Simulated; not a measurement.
How far PBE and r2SCAN part for KF, pressure 4.5 GPa

Consider KF in the rock salt structure (space group Fm-3m, No. 225; a = 5.4208 Å).

(Cell as relaxed with PBE.)

Levels (PAW): PBE (420 eV, no spin-orbit coupling); r2SCAN (500 eV, no SOC).

Each level relaxes its own structure.

```json
[
 {"base": "volume per atom", "PBE": "19.91 Å³", "r2SCAN": "18.80 Å³"},
 {"base": "lattice parameter a", "PBE": "5.421 Å", "r2SCAN": "5.318 Å"},
 {"base": "band gap", "PBE": "5.96 eV", "r2SCAN": "6.91 eV"}
]
```

The change: cell and atoms relaxed at a pressure of 4.5 GPa.

```json
[
 {"quantity": "shift of the gap caused by the change", "PBE": "+0.63 eV", "r2SCAN": "(withheld)"},
 {"quantity": "volume per atom", "PBE": "17.71 Å³", "r2SCAN": "(withheld)"},
 {"quantity": "band gap", "PBE": "6.59 eV", "r2SCAN": "(withheld)"},
 {"quantity": "electron mass", "PBE": "0.54 mₑ (at Γ)", "r2SCAN": "(withheld)"}
]
```

What does r2SCAN give?


- shift of the gap caused by the change, r2SCAN: +0.58 eV
- volume per atom, r2SCAN: 17.02 Å³
- band gap, r2SCAN: 7.49 eV
- electron mass, r2SCAN: 0.53 mₑ (at Γ)

PBE's shift of the gap caused by the change lies 0.05 eV above r2SCAN's; PBE's volume per atom lies 0.699 Å³ above r2SCAN's (4.1 %); PBE's band gap lies 0.90 eV below r2SCAN's. Neither level is exact; r2SCAN is the comparison here, not a measurement.

Load acts through the strain it causes; cell and atoms are relaxed under it. Masses are band curvatures over ±0.01 Å⁻¹ around the edge. Whether these cells are dynamically stable was not tested.
